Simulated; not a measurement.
Start of a relaxation of (Cu,Ag)2ZnSnSe4 alloy cell AgCu3Sn2Zn2Se8 (kesterite start), prepared with a machine-learned potential:

```yaml
crystal:
  lattice:
    - [5.85787, 0.00000, 0.00000]
    - [0.00000, 5.85787, 0.00000]
    - [0.00000, 0.00000, 11.54314]
  atoms:
    - { symbol: Cu, position: [0.00000, 0.00000, 0.00933] }
    - { symbol: Cu, position: [0.50000, 0.50000, 0.49067] }
    - { symbol: Cu, position: [0.00000, 0.50000, 0.25000] }
    - { symbol: Ag, position: [0.50000, 0.00000, 0.75000] }
    - { symbol: Zn, position: [0.50000, 0.00000, 0.25000] }
    - { symbol: Zn, position: [0.00000, 0.50000, 0.75000] }
    - { symbol: Sn, position: [0.00000, 0.00000, 0.49282] }
    - { symbol: Sn, position: [0.50000, 0.50000, 0.00718] }
    - { symbol: Se, position: [0.23190, 0.75824, 0.13383] }
    - { symbol: Se, position: [0.74801, 0.27408, 0.61730] }
    - { symbol: Se, position: [0.25824, 0.26810, 0.36617] }
    - { symbol: Se, position: [0.77408, 0.75199, 0.88270] }
    - { symbol: Se, position: [0.25199, 0.72592, 0.61730] }
    - { symbol: Se, position: [0.76810, 0.24176, 0.13383] }
    - { symbol: Se, position: [0.22592, 0.24801, 0.88270] }
    - { symbol: Se, position: [0.74176, 0.73190, 0.36617] }
```

The numbers are results of PBE (plane waves to 420 eV, PAW), not measurements. Spin–orbit coupling is left out. Its k-point mesh 4×4×2, Fermi–Dirac width 0.01 eV.

Held fixed: nothing of the cell; free forces relaxed under 0.03 eV/Å.

Question: What does it relax into, and how much energy is released?

Answer: The energy falls by 0.022 eV, and the end has space group P-4, which the start had and the run cannot lower.

```yaml
crystal:
  lattice:
    - [5.82983, 0.00000, 0.00000]
    - [0.00000, 5.82983, 0.00000]
    - [0.00000, 0.00000, 11.63487]
  atoms:
    - { symbol: Cu, position: [0.00000, 0.00000, 0.00862] }
    - { symbol: Cu, position: [0.50000, 0.50000, 0.49138] }
    - { symbol: Cu, position: [0.00000, 0.50000, 0.25000] }
    - { symbol: Ag, position: [0.50000, 0.00000, 0.75000] }
    - { symbol: Zn, position: [0.50000, 0.00000, 0.25000] }
    - { symbol: Zn, position: [0.00000, 0.50000, 0.75000] }
    - { symbol: Sn, position: [0.00000, 0.00000, 0.49578] }
    - { symbol: Sn, position: [0.50000, 0.50000, 0.00422] }
    - { symbol: Se, position: [0.23429, 0.75880, 0.13339] }
    - { symbol: Se, position: [0.74493, 0.27465, 0.61982] }
    - { symbol: Se, position: [0.25880, 0.26571, 0.36661] }
    - { symbol: Se, position: [0.77465, 0.75507, 0.88018] }
    - { symbol: Se, position: [0.25507, 0.72535, 0.61982] }
    - { symbol: Se, position: [0.76571, 0.24120, 0.13339] }
    - { symbol: Se, position: [0.22535, 0.24493, 0.88018] }
    - { symbol: Se, position: [0.74120, 0.73429, 0.36661] }
```
